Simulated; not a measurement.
Consider the energy of the reaction as written. Reaction: 32 C (graphite) + K (bcc) → cell A. The sign is products less reactants.

Cell A: a layer of C (graphite, P6₃/mmc), 33 atoms, hexagonal cell of 9.86 Å (84.2 Å²), symmetry P6mm within 0.02 Å, 2.6 Å thick under 16 Å of vacuum, in-plane vectors held at the crystal's; planes from bottom to top: C32 | K, its two faces unlike (dipole correction applied); added, foreign or displaced atoms, above the top plane: K bound to 6 C at 2.99 Å; spin state with PBE: net moment 0.3 μB a cell, k-point mesh 3×3×1.
```
KC32
1.0
    9.85996     0.00000     0.00000
   -4.92998     8.53898     0.00000
    0.00000     0.00000    18.29645
C K
32 1
Direct
  0.08354   0.16708   0.43521
  0.16708   0.08354   0.43521
  0.08331   0.41682   0.43711
  0.16685   0.33370   0.43659
  0.08331   0.66649   0.43711
  0.16675   0.58337   0.43746
  0.08354   0.91646   0.43521
  0.16685   0.83315   0.43659
  0.33370   0.16685   0.43659
  0.41682   0.08331   0.43711
  0.33351   0.41682   0.43711
  0.41682   0.33351   0.43711
  0.33333   0.66667   0.43754
  0.41663   0.58337   0.43746
  0.33351   0.91669   0.43711
  0.41663   0.83325   0.43746
  0.58337   0.16675   0.43746
  0.66649   0.08331   0.43711
  0.58337   0.41663   0.43746
  0.66667   0.33333   0.43754
  0.58318   0.66649   0.43711
  0.66649   0.58318   0.43711
  0.58318   0.91669   0.43711
  0.66630   0.83315   0.43659
  0.83315   0.16685   0.43659
  0.91646   0.08354   0.43521
  0.83325   0.41663   0.43746
  0.91669   0.33351   0.43711
  0.83315   0.66630   0.43659
  0.91669   0.58318   0.43711
  0.83292   0.91646   0.43521
  0.91646   0.83292   0.43521
  0.00000   0.00000   0.57855
```

Reference: C (graphite, P6₃/mmc), 64 atoms in the cell, the relaxed perfect crystal repeated, atoms not moved again, k-point mesh 3×3×3 on the run's own vectors.

Reference: K (bcc, Im-3m), 1 atom in the cell, k-point mesh 16×16×16 on the run's own vectors. Conventional cell: a = 5.1737 Å, b = 5.1737 Å, c = 5.1737 Å, α = 90.00°, β = 90.00°, γ = 90.00°.

Computed with an electronic-structure code (plane waves, PAW), the program's default PAW set, cutoff 420 eV, 500 eV for r2SCAN. The structures are at rest with PBE+D3(BJ), within the held lattices; other levels are single points on them. Neutral cells; Fermi-Dirac smearing of at most 0.10 eV in the solids, energies taken to zero width. The lattices are those relaxed with PBE+D3(BJ), so at other levels the solids can be strained, which adds to the spread. Larger cells are relaxed from a start prepared with the learned potential CHGNet, on a coarser mesh till forces fall under 0.03 eV/Å, which some starts already meet. A dispersion term (D3(BJ), or D4 for r2SCAN) was computed beside these levels and is taken off wherever the name lacks it. No zero-point or thermal terms. Cells are local rest points, mostly with their start's symmetry. No search over spin orders was made beyond those shown. No correction for cell size. The 3×3×1 mesh samples the Dirac cone that K's electron fills only coarsely, and no denser mesh was tried: the small moment may come from the mesh, and the reaction energies may be off by tenths of an eV. The reaction also peels a single layer off graphite, whose interlayer binding is mostly dispersion. Cell A has symmetry P6mm within 0.02 Å and got no random move, so less symmetric positions, which may lie lower, weren't tried.

Q: Predict the value from r2SCAN.

A: 0.35 eV, for 32 C (graphite) + K (bcc) → cell A.

Q: How does the value move with the functional?

A: 
| Functional | value (eV) | less r2SCAN |
|---|---|---|
| PBE | -0.37 | -0.72 |
| PBE+D3(BJ) | 1.82 | 1.47 |
| r2SCAN+D4 | 1.57 | 1.22 |

The levels shown span 2.19 eV, from PBE (-0.37) to PBE+D3(BJ) (1.82). Only PBE gives a negative value, and both its sign and that of plain r2SCAN are uncertain, since the coarse mesh may shift the energies by tenths of an eV. The large rise on adding dispersion comes mostly from graphite's interlayer binding.

The program is a code for electronic structure.
